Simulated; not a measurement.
A set of related cells and their band gap.

Cell A: Ba2YHO3 (I4mm), 7 atoms in the cell; this is a structure built by hand that this text hasn't matched to a measured one, k-point mesh 8×8×8 on the run's own vectors.
```xyz
7
Lattice="0.0000 -4.4130 0.0000 4.4130 0.0000 0.0000 -2.2065 2.2065 6.7995" Properties=species:S:1:pos:R:3 pbc="T T T"
Y      0.0000     0.0000     0.1588
O      0.0000    -2.2065    -0.1056
O      2.2065     0.0000    -0.1056
O      0.0000     0.0000     2.3461
H      2.2065    -2.2065     4.4976
Ba     0.0000     0.0000     4.9425
Ba     2.2065    -2.2065     1.8653
```

Cell B: Ba2YHO3 (Immm), 7 atoms in the cell; this is a structure built by hand that this text hasn't matched to a measured one, k-point mesh 8×8×8 on the run's own vectors.
```xyz
7
Lattice="0.0000 -4.4028 0.0000 4.2033 0.0000 0.0000 -2.1017 2.2014 6.8925" Properties=species:S:1:pos:R:3 pbc="T T T"
Y      0.0000     0.0000     0.0000
O      0.0000    -2.2014     0.0000
H      2.1017     0.0000     0.0000
O      0.0000     0.0000     2.2624
O      2.1017    -2.2014     4.6301
Ba     0.0000     0.0000     4.7930
Ba     2.1017    -2.2014     2.0995
```

Computed with an electronic-structure code (plane waves, PAW), its PAW set soft_1, cutoff 420 eV, 500 eV for r2SCAN. The structures are at rest with PBE; other levels are single points on them. Neutral cells; Fermi-Dirac smearing of at most 0.05 eV in the solids, energies taken to zero width. The lattices are those relaxed with PBE, so at other levels the solids can be strained, which adds to the spread. The structures are the rest points that the relaxations reached, not proven lowest. The runs are scalar-relativistic, without spin-orbit coupling. A dispersion term ran beside these levels; it doesn't touch the electrons. Gaps are highest filled to lowest empty Kohn-Sham level on the run's k-point mesh, states of defects and surfaces included; edges off the mesh make the true gap smaller, and under 0.08 eV counts as none; a gap is called direct where the least direct separation is within 0.02 eV of it.

What does PBE give for the band gap of each cell (eV)?


```json
[
 {"system": "A", "PBE": "3.74 (indirect)"},
 {"system": "B", "PBE": "3.15 (direct)"}
]
```

With PBE the value of A exceeds that of B by 0.59 eV.

How do the other levels compare?


| cell | r2SCAN |
|---|---|
| A | 4.13 (indirect) |
| B | 3.61 (direct) |

With r2SCAN the value of A exceeds that of B by 0.52 eV.

The program is a first-principles code.
